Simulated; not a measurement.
# A computed series for B: pressure series

Base system: B (space group R-3m, No. 166; a = 4.876 Å, c = 12.499 Å (hexagonal axes)).

Cell and atoms are relaxed at each pressure.

Calculations: PBEsol, no spin-orbit coupling.

| pressure (GPa) | volume per atom (Å³/atom) |
|---|---|
| 0 | 7.150 |
| 1.5 | 7.101 |
| 3 | 7.054 |
| 5 | 6.994 |
| 7.5 | ? |
| 10 | 6.853 |

### Question
Fit the third-order Birch–Murnaghan form P(V) = (3B₀/2)[(V₀/V)^(7/3) − (V₀/V)^(5/3)]·[1 + (3/4)(B₀′ − 4)((V₀/V)^(2/3) − 1)] (squares taken in P) to the rows shown and predict the withheld row.

### Answer
Least squares on the printed values gives V₀ = 7.150 Å³/atom, B₀ = 217 GPa, B₀′ = 4.0; this predicts 6.922 Å³/atom, and the run gives 6.922 Å³/atom, in agreement.

Load acts through the strain it causes; cell and atoms are relaxed under it. No phonon test of stability was made. Competing high-pressure phases were not computed.
